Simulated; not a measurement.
CrAs, pressure series

The reference is CrAs (space group Pnma, No. 62; a = 5.637 Å, b = 3.176 Å, c = 6.126 Å; ferromagnetic).

Cell and atoms are relaxed at each pressure.

Computed with an electronic-structure code, PBEsol, PAW, cutoff 420 eV, no spin-orbit coupling.

Notes on the quantities. enthalpy: H = E + PV relative to the base's energy.

```json
[
 {"variant": "base", "volume per atom": "13.71 Å³", "enthalpy": "–", "largest site moment": "0.78 μB"},
 {"variant": "pressure 0.3 GPa", "volume per atom": "13.68 Å³", "enthalpy": "+0.03 eV/atom", "largest site moment": "0.77 μB"},
 {"variant": "pressure 0.7 GPa", "volume per atom": "13.65 Å³", "enthalpy": "+0.06 eV/atom", "largest site moment": "0.76 μB"},
 {"variant": "pressure 1.5 GPa", "volume per atom": "13.58 Å³", "enthalpy": "+0.13 eV/atom", "largest site moment": "0.72 μB"}
]
```

The magnetic state is the one reached from the starting moments; the real material's order can differ, and small cells can't hold many antiferromagnetic ones. Load acts through the strain it causes; cell and atoms are relaxed under it. Whether these cells are dynamically stable was not tested.
